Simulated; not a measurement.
Consider PbS in the rock salt structure (space group Fm-3m, No. 225; a = 6.0089 Å). Axes: x, y, z lie along the cube axes.

The values are results of PBE (PAW; 420 eV plane waves; without spin-orbit coupling), not measurements.

Base values:

| Property | Result |
|---|---|
| Pressure | 0.0 kbar |
| Band gap | 0.49 eV |

One thing is altered: tensor shear ε_xy = +0.86 % (engineering shear γ = 0.0172); the atoms relax in the strained cell.

Q: Estimate the effect on the pressure.

A: The pressure (mean of the normal stresses, compression positive) stays 0.0 kbar.

Q: What happens to the band gap?

A: The band gap decreases by 0.076 eV (0.49 eV → 0.42 eV).

With Pb present, leaving out spin-orbit coupling can change the band edges. Whether these cells are dynamically stable was not tested.
